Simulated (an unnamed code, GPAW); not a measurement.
## One structure in several programs: HfAl₅Ni₂ (I4/mmm, 8 atoms in the cell)

Self-consistent single point.

```
HfAl5Ni2
1.0
   -1.99008     1.99008     7.19928
    1.99008    -1.99008     7.19928
    1.99008     1.99008    -7.19928
Hf Al Ni
1 5 2
Direct
  0.00000   0.00000   0.00000
  0.64739   0.14739   0.50000
  0.35261   0.85261   0.50000
  0.14739   0.64739   0.50000
  0.85261   0.35261   0.50000
  0.50000   0.50000   0.00000
  0.24008   0.24008   0.00000
  0.75992   0.75992   0.00000
```

Shared settings, as the unnamed code writes them: kpoints.mp_grid.grid = 5 5 5; scf.occupations.method = fermi_dirac; scf.occupations.width = 0.0073 Ry. Potentials and cutoffs stand in the table.

| code | model | pressure (GPa) | largest force (eV/Å) | cutoff |
|---|---|---|---|---|
| GPAW | LDA (Perdew-Wang 92), GPAW PAW datasets LDA (gpaw-data 1.0.1) | -3.58 | 0.152 | 800 eV |
| unnamed code | LDA (PW92), PAW files made with PBE | -4.27 | 0.163 | 30.9 Ry |

Size of the force on each atom (eV/Å): Sizes of forces hide their directions.

```tsv
code	Hf1	Al2	Al3	Al4	Al5	Al6	Ni7	Ni8
GPAW	0.000	0.152	0.152	0.152	0.152	0.000	0.024	0.024
unnamed code	0.000	0.163	0.163	0.163	0.163	0.000	0.020	0.020
```

On the unnamed code's run: spin-orbit coupling is off. Spin polarisation is off.

The spread over the programs that give each value: pressure within 0.69 GPa; largest force within 0.011 eV/Å.

The unnamed code's pressure is given at a fixed set of plane waves, as the other plane-wave codes print theirs; with its correction for the finite basis it is -4.23 GPa.

On the base mesh (7 7 7) the same programs gave: the unnamed code pressure -4.36 GPa, largest force 0.113 eV/Å; GPAW pressure -3.67 GPa, largest force 0.101 eV/Å. The forces on the 5 5 5 mesh are thus not converged: the mesh changes them by more than the choice of program does.

The starting cell comes from a database of computed structures (which also holds hypothetical and non-ambient phases and stackings), without a prior relaxation at this level.

Keys are those of the unnamed code.
